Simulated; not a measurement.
A hypothetical phase is included: elements placed on a structure type, which no database files for this compound.

Evanescent states of GaAs (P4_2/mnm, 8 atoms a cell, 24.2 Å³ an atom) along the normal of (100)

These are r2SCAN (plane waves, PAW) values and carry that method's errors.

The gap is the functional's own, uncorrected, and κ follows it; spin-orbit coupling is left out. Mid-gap means the computed energy nearest the middle.

Energies count from the valence-band top; κ is the least over a 8×6 mesh across the current.

```csv
E (eV),κ (1/Å),where
0.03,0.021,Γ
0.09,0.035,Γ
0.15,0.043,Γ
0.21,0.049,Γ
0.27,0.053,Γ
0.33,0.056,Γ
0.39,0.058,Γ
0.45,0.059,Γ
0.51,0.059,Γ
0.57,0.058,Γ
0.63,0.056,Γ
0.69,0.053,Γ
0.75,0.049,Γ
0.81,0.043,Γ
0.87,0.035,Γ
0.93,0.021,Γ
```

How thick must the barrier be to attenuate the transmission by 10^8 when the electrodes' Fermi level lies at 0.15 eV, and what attenuation does that film give at 0.81 eV?

d = 8 ln 10 / (2 × 0.043) = 214.2 Å. At 0.81 eV it gives 8 × 0.043/0.043 = 8.0 decades.
